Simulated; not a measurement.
(CsPbCl3)8/(CsCaBr3)1 cubic perovskite (001) superlattice on CsPbCl3 (CsPbCl3 and CsCaBr3 held in this type, which need not be the stable form; untilted, as the cell's symmetry holds it, where a distortion can lie lower; ending in P4mm with a mean c/a of 1.00, so no longer cubic), space group P4mm.

```xyz
45
Lattice="5.7332 0.0000 0.0000 0.0000 5.7332 0.0000 0.0000 0.0000 51.6605" Properties=species:S:1:pos:R:3 pbc="T T T"
Cs     0.0000     0.0000     0.0476
Cl     2.8666     2.8666    -0.0409
Pb     2.8666     2.8666     2.8500
Cl     2.8666     0.0000     2.8770
Cl     0.0000     2.8666     2.8770
Cs     0.0000     0.0000     5.7160
Cl     2.8666     2.8666     5.7081
Pb     2.8666     2.8666     8.5846
Cl     2.8666     0.0000     8.5849
Cl     0.0000     2.8666     8.5849
Cs     0.0000     0.0000    11.4455
Cl     2.8666     2.8666    11.4447
Pb     2.8666     2.8666    14.3174
Cl     2.8666     0.0000    14.3143
Cl     0.0000     2.8666    14.3143
Cs     0.0000     0.0000    17.1838
Cl     2.8666     2.8666    17.1802
Pb     2.8666     2.8666    20.0523
Cl     2.8666     0.0000    20.0485
Cl     0.0000     2.8666    20.0485
Cs     0.0000     0.0000    22.9213
Cl     2.8666     2.8666    22.9163
Pb     2.8666     2.8666    25.7877
Cl     2.8666     0.0000    25.7836
Cl     0.0000     2.8666    25.7836
Cs     0.0000     0.0000    28.6601
Cl     2.8666     2.8666    28.6524
Pb     2.8666     2.8666    31.5210
Cl     2.8666     0.0000    31.5149
Cl     0.0000     2.8666    31.5149
Cs     0.0000     0.0000    34.4050
Cl     2.8666     2.8666    34.3881
Pb     2.8666     2.8666    37.2476
Cl     2.8666     0.0000    37.2315
Cl     0.0000     2.8666    37.2315
Cs     0.0000     0.0000    40.1677
Cl     2.8666     2.8666    40.1257
Pb     2.8666     2.8666    42.9657
Cl     2.8666     0.0000    42.9228
Cl     0.0000     2.8666    42.9228
Cs     0.0000     0.0000    45.9159
Br     2.8666     2.8666    46.0120
Ca     2.8666     2.8666    48.9199
Br     2.8666     0.0000    48.8869
Br     0.0000     2.8666    48.8869
```

All values below come from PBE (plane waves to 420 eV, PAW). No spin–orbit coupling; it would lower the conduction band's edge, made of Pb 6p states, strongly, so the gap here isn't one to set against measurement. Its k-point mesh 4×4×1, Fermi–Dirac width 0.01 eV.

Task: List the levels next to the gap at Γ of this cell's own (folded) zone, from the top of the valence band, which lies at the zone's corner M and not at Γ (the table ends after a fixed count of bands, which can cut a degenerate set).

Result: 
```csv
band,E − E_v (eV)
v4,-1.538
v3,-1.395
v2,-1.364
v1,-1.364
c1,3.229
c2,3.481
c3,3.558
c4,3.740
```
